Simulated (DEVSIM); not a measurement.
Structure: Pt/ZrO2/n-Si capacitor, at 300 K.

```tsv
layer (left to right)	material	thickness (nm)	Nd (cm⁻³)
1	ZrO2	8.20	-
2	Si	500	1.3e18
```

Metal gate on the left, work function 5.6 eV. Fixed charge at the semiconductor interface -4.3e10 cm⁻² (in units of +e); interface traps 1.5e10 cm⁻² eV⁻¹, uniform in energy, neutral level at 0.5 of the gap above the valence band.

The device is made up for the run: typed textbook-type constants, with dimensions and the other settings drawn at random. Values at 300 K.

| parameter | ZrO2 | Si |
|---|---|---|
| gap (eV) | 5.7 | 1.124 |
| affinity (eV) | 2.6 | 4.05 |
| permittivity | 25 | 11.7 |
| Nc (cm⁻³) | - | 2.86e19 |
| Nv (cm⁻³) | - | 3.1e19 |

Model (solved in DEVSIM): 1D Poisson equation in equilibrium, Boltzmann statistics, complete ionisation; no quantum confinement or tunnelling. Metal contacts follow the ideal Schottky-Mott rule: no Fermi-level pinning, no interface dipoles.

Question: Give the band bending (positive: bands bend down) and minority sheet density.

Answer: 
```json
[
 {"Vg (V)": "0.2", "ψs (V)": "-1.010", "minority carriers (cm⁻²)": "3.5e11"},
 {"Vg (V)": "0.5", "ψs (V)": "-0.763", "minority carriers (cm⁻²)": "< 1e8"},
 {"Vg (V)": "0.8", "ψs (V)": "-0.504", "minority carriers (cm⁻²)": "< 1e8"},
 {"Vg (V)": "1.1", "ψs (V)": "-0.256", "minority carriers (cm⁻²)": "< 1e8"},
 {"Vg (V)": "1.4", "ψs (V)": "-0.039", "minority carriers (cm⁻²)": "< 1e8"},
 {"Vg (V)": "1.7", "ψs (V)": "0.075", "minority carriers (cm⁻²)": "< 1e8"}
]
```
